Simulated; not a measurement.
## Mg2Ge, pressure series

Consider Mg2Ge in the anti-fluorite structure (space group Fm-3m, No. 225).

```yaml
crystal:
  lattice:
    - [0.00000, 3.21062, 3.21062]
    - [3.21062, 0.00000, 3.21062]
    - [3.21062, 3.21062, 0.00000]
  atoms:
    - { symbol: Mg, position: [0.25000, 0.25000, 0.25000] }
    - { symbol: Mg, position: [0.75000, 0.75000, 0.75000] }
    - { symbol: Ge, position: [0.00000, 0.00000, 0.00000] }
```

Cell and atoms are relaxed at each pressure.

Method: PBE (plane waves to 420 eV, PAW, no SOC).

```json
[
 {"case": "base", "band gap": "0.17 eV", "lattice parameter a": "12.134 bohr"},
 {"case": "pressure −2 GPa", "band gap": "[?]", "lattice parameter a": "12.315 bohr"},
 {"case": "pressure −1 GPa", "band gap": "0.18 eV", "lattice parameter a": "12.220 bohr"},
 {"case": "pressure 0.9 GPa", "band gap": "0.15 eV", "lattice parameter a": "12.064 bohr"},
 {"case": "pressure 2.1 GPa", "band gap": "0.13 eV", "lattice parameter a": "[?]"},
 {"case": "pressure 4.5 GPa", "band gap": "0.09 eV", "lattice parameter a": "[?]"},
 {"case": "pressure 9 GPa", "band gap": "zero", "lattice parameter a": "11.594 bohr"},
 {"case": "pressure 15 GPa", "band gap": "zero", "lattice parameter a": "11.351 bohr"},
 {"case": "pressure 22.5 GPa", "band gap": "zero", "lattice parameter a": "11.112 bohr"},
 {"case": "pressure 30 GPa", "band gap": "zero", "lattice parameter a": "[?]"}
]
```

Task: Complete the table.

Result: 
- pressure −2 GPa, band gap: 0.20 eV
- pressure 2.1 GPa, lattice parameter a: 11.979 bohr
- pressure 4.5 GPa, lattice parameter a: 11.826 bohr
- pressure 30 GPa, lattice parameter a: 10.919 bohr

The mesh was chosen for an insulator and is coarse for the gapless case. Load acts through the strain it causes; cell and atoms are relaxed under it. Stability against distortions was not tested. No other phases were tried under pressure. The final runs are not spin-polarised. Gaps under 0.05 eV, about the width of the smearing, are given as zero. The zero or small gap of Mg2Ge can change with the level of theory.

The program is an electronic-structure code.
